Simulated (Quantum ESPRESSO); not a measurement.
**Quantum ESPRESSO run on CoMoP2 (P6_3/mmc, 8 atoms in the cell): self-consistent single point**

Level of theory: PBEsol, PSlibrary PAW (PBE) pseudopotentials (plane waves; Quantum ESPRESSO 7.5).

This input was run:

```fortran
&control
 calculation = 'scf'
 prefix = 'CoMoP2'
 outdir = './tmp/'
 pseudo_dir = './'
 verbosity = 'high'
 tprnfor = .true.
 tstress = .true.
/
&system
 ibrav = 4
 A = 3.30044007
 C = 11.33872000
 nat = 8
 ntyp = 3
 ecutwfc = 55
 ecutrho = 330
 occupations = 'smearing'
 smearing = 'mp'
 degauss = 0.019992
 input_dft = 'pbesol'
/
&electrons
 conv_thr = 1.0d-10
 mixing_beta = 0.3
/
ATOMIC_SPECIES
Co    58.9332  Co.pbe-n-kjpaw_psl.1.0.0.UPF
Mo    95.9500  Mo.pbe-spn-kjpaw_psl.1.0.0.UPF
P     30.9738  P.pbe-n-kjpaw_psl.1.0.0.UPF
ATOMIC_POSITIONS crystal
Co    0.00000000    0.00000000    0.75000000
Co    0.00000000    0.00000000    0.25000000
Mo    0.00000000    0.00000000    0.50000000
Mo    0.00000000    0.00000000    0.00000000
P     0.66666667    0.33333333    0.64174000
P     0.33333333    0.66666667    0.35826000
P     0.33333333    0.66666667    0.14174000
P     0.66666667    0.33333333    0.85826000
K_POINTS automatic
7 7 2  0 0 0
```

The program printed (abridged):

```
     file Co.pbe-n-kjpaw_psl.1.0.0.UPF: wavefunction(s)  4S 3D renormalized
     file Mo.pbe-spn-kjpaw_psl.1.0.0.UPF: wavefunction(s)  4S 4D renormalized
     file P.pbe-n-kjpaw_psl.1.0.0.UPF: wavefunction(s)  3S 3P renormalized
     G-vector sticks info
     --------------------
     sticks:   dense  smooth     PW     G-vecs:    dense   smooth      PW
     Sum         877     583    163                72903    39827    6253

     bravais-lattice index     =            4
     lattice parameter (alat)  =       6.2369  a.u.
     unit-cell volume          =     721.8301 (a.u.)^3
     number of atoms/cell      =            8
     number of atomic types    =            3
     number of electrons       =        66.00
     number of Kohn-Sham states=           40
     kinetic-energy cutoff     =      55.0000  Ry
     charge density cutoff     =     330.0000  Ry
     scf convergence threshold =      1.0E-10
     mixing beta               =       0.3000
     number of iterations used =            8  plain     mixing
     Exchange-correlation= PBESOL
                           (   1   4  10   8   0   0   0)

     crystal axes: (cart. coord. in units of alat)
               a(1) = (   1.000000   0.000000   0.000000 )
               a(2) = (  -0.500000   0.866025   0.000000 )
               a(3) = (   0.000000   0.000000   3.435518 )

     reciprocal axes: (cart. coord. in units 2 pi/alat)
               b(1) = (  1.000000  0.577350 -0.000000 )
               b(2) = (  0.000000  1.154701  0.000000 )
               b(3) = (  0.000000 -0.000000  0.291077 )

     ./Co.pbe-n-kjpaw_psl.1.0.0.UPF
     Pseudo is Projector augmented-wave + core cor, Zval =  9.0
     Shape of augmentation charge: PSQ
     Using radial grid of 1193 points,  6 beta functions with:
     Q(r) pseudized with 0 coefficients

     ./Mo.pbe-spn-kjpaw_psl.1.0.0.UPF
     Pseudo is Projector augmented-wave + core cor, Zval = 14.0
   [... lines left out ...]
         1        Co     tau(   1) = (  0.0000000  0.0000000  0.7500000  )
         2        Co     tau(   2) = (  0.0000000  0.0000000  0.2500000  )
         3        Mo     tau(   3) = (  0.0000000  0.0000000  0.5000000  )
         4        Mo     tau(   4) = (  0.0000000  0.0000000  0.0000000  )
         5        P      tau(   5) = (  0.6666667  0.3333333  0.6417400  )
         6        P      tau(   6) = (  0.3333333  0.6666667  0.3582600  )
         7        P      tau(   7) = (  0.3333333  0.6666667  0.1417400  )
         8        P      tau(   8) = (  0.6666667  0.3333333  0.8582600  )

     number of k points=    16  Methfessel-Paxton smearing, width (Ry)=  0.0200
                       cart. coord. in units 2pi/alat
        k(    1) = (   0.0000000   0.0000000   0.0000000), wk =   0.0204082
        k(    2) = (   0.0000000   0.0000000  -0.1455385), wk =   0.0204082
        k(    3) = (   0.0000000   0.1649572   0.0000000), wk =   0.1224490
   [... 13 lines left out ...]

     Dense  grid:    72903 G-vectors     FFT dimensions: (  40,  40, 128)

     Smooth grid:    39827 G-vectors     FFT dimensions: (  30,  30, 108)

     Initial potential from superposition of free atoms

     starting charge      65.9971, renormalised to      66.0000
     Self-consistent Calculation

     iteration #  1     ecut=    55.00 Ry     beta= 0.30
     Davidson diagonalization with overlap

---- Real-time Memory Report at c_bands before calling an iterative solver
           289 MiB given to the printing process from OS
           120 MiB allocation reported by mallinfo(arena+hblkhd)
------------------
     ethr =  1.00E-02,  avg # of iterations =  2.2

     total energy              =   -1255.74488183 Ry
     estimated scf accuracy    <       1.43816027 Ry

     iteration #  2     ecut=    55.00 Ry     beta= 0.30
     Davidson diagonalization with overlap

---- Real-time Memory Report at c_bands before calling an iterative solver
           369 MiB given to the printing process from OS
           147 MiB allocation reported by mallinfo(arena+hblkhd)
------------------
     ethr =  2.18E-03,  avg # of iterations =  5.9

     total energy              =   -1254.61084388 Ry
     estimated scf accuracy    <      37.84732477 Ry

     iteration #  3     ecut=    55.00 Ry     beta= 0.30
   [... lines left out ...]
------------------
     ethr =  2.18E-03,  avg # of iterations =  4.2

     total energy              =   -1256.35965589 Ry
     estimated scf accuracy    <       0.11093813 Ry

   [... 11 blocks of this kind left out ...]

     iteration # 15     ecut=    55.00 Ry     beta= 0.30
     Davidson diagonalization with overlap

---- Real-time Memory Report at c_bands before calling an iterative solver
           379 MiB given to the printing process from OS
           157 MiB allocation reported by mallinfo(arena+hblkhd)
------------------
     ethr =  3.02E-11,  avg # of iterations =  1.1

     total energy              =   -1256.37061975 Ry
     estimated scf accuracy    <       0.00000001 Ry

     iteration # 16     ecut=    55.00 Ry     beta= 0.30
     Davidson diagonalization with overlap

---- Real-time Memory Report at c_bands before calling an iterative solver
           379 MiB given to the printing process from OS
           157 MiB allocation reported by mallinfo(arena+hblkhd)
------------------
     ethr =  1.69E-11,  avg # of iterations =  2.4
     End of self-consistent calculation

          k = 0.0000 0.0000 0.0000 (  5037 PWs)   bands (ev):

   -46.0081 -46.0079 -20.2825 -20.2808 -20.0192 -20.0192 -20.0191 -20.0191
     0.4610   1.0381   2.6279   4.1692   7.0874   9.7233  10.3917  10.9685
    10.9685  11.2828  11.4477  11.4477  11.4929  11.4929  12.3823  12.3823
    13.0484  13.0484  13.0525  13.0525  14.0642  14.2902  14.2902  15.0236
    15.0236  15.9115  16.2641  16.7549  16.9623  16.9623  17.2938  17.2938

     occupation numbers
     1.0000   1.0000   1.0000   1.0000   1.0000   1.0000   1.0000   1.0000
     1.0000   1.0000   1.0000   1.0000   1.0000   1.0000   1.0000   1.0000
     1.0000   1.0000   1.0000   1.0000   1.0000   1.0000   1.0000   1.0000
     1.0000   1.0000   1.0000   1.0000   1.0000   1.0000   1.0000   0.8445
     0.8445  -0.0003  -0.0000  -0.0000  -0.0000  -0.0000  -0.0000  -0.0000

          k = 0.0000 0.0000-0.1455 (  5018 PWs)   bands (ev):

   -46.0079 -46.0079 -20.2816 -20.2816 -20.0191 -20.0191 -20.0191 -20.0191
     0.6922   0.6922   3.3611   3.3611   8.2078   8.2078  11.1033  11.1033
    11.1033  11.1033  11.1421  11.1421  11.9844  11.9844  11.9844  11.9844
    13.1224  13.1224  13.1224  13.1224  14.5946  14.5946  14.5946  14.5946
    14.7170  14.7170  16.7821  16.7821  17.2027  17.2027  17.2027  17.2027

     occupation numbers
     1.0000   1.0000   1.0000   1.0000   1.0000   1.0000   1.0000   1.0000
     1.0000   1.0000   1.0000   1.0000   1.0000   1.0000   1.0000   1.0000
     1.0000   1.0000   1.0000   1.0000   1.0000   1.0000   1.0000   1.0000
     1.0000   1.0000   1.0000   1.0000   1.0072   1.0072   1.0072   1.0072
     1.0239   1.0239  -0.0000  -0.0000  -0.0000  -0.0000  -0.0000  -0.0000

   [... 14 blocks of this kind left out ...]

     the Fermi energy is    15.1474 ev

!    total energy              =   -1256.37061976 Ry
     estimated scf accuracy    <          5.8E-11 Ry
     smearing contrib. (-TS)   =      -0.00221678 Ry
     internal energy E=F+TS    =   -1256.36840298 Ry

     The total energy is F=E-TS. E is the sum of the following terms:
     one-electron contribution =     -62.46266320 Ry
   [... lines left out ...]
      -> PAW hartree energy PS =    -326.64995044 Ry
      -> PAW xc energy AE      =    -895.23073663 Ry
      -> PAW xc energy PS      =     114.87328191 Ry
      -> total E_H with PAW    =      89.71881701 Ry
      -> total E_XC with PAW   =    -901.72131699 Ry

     convergence has been achieved in  16 iterations

     Forces acting on atoms (cartesian axes, Ry/au):

     atom    1 type  1   force =     0.00000000    0.00000000   -0.00000000
     atom    2 type  1   force =    -0.00000000    0.00000000    0.00000000
     atom    3 type  2   force =     0.00000000    0.00000000    0.00000000
     atom    4 type  2   force =     0.00000000    0.00000000   -0.00000000
     atom    5 type  3   force =     0.00000000    0.00000000   -0.00278561
     atom    6 type  3   force =     0.00000000   -0.00000000    0.00278561
     atom    7 type  3   force =    -0.00000000    0.00000000   -0.00278561
     atom    8 type  3   force =     0.00000000    0.00000000    0.00278561

     Total force =     0.005571     Total SCF correction =     0.000013

          total   stress  (Ry/bohr**3)                   (kbar)     P=      -86.21
  -0.00056870   0.00000000  -0.00000000          -83.66        0.00       -0.00
   0.00000000  -0.00056870  -0.00000000            0.00      -83.66       -0.00
  -0.00000000  -0.00000000  -0.00062074           -0.00       -0.00      -91.31

   JOB DONE.
```

The run converged in 16 iterations.

The starting cell comes from a database of computed structures (which also holds hypothetical and non-ambient phases and stackings), without a prior relaxation at this level. Spin polarisation is off, so a magnetic state, if there is one, cannot be reached. With a pressure of about -9 GPa the cell is away from its equilibrium volume at this level.

Cost on one core of a shared machine: roughly 5 min.
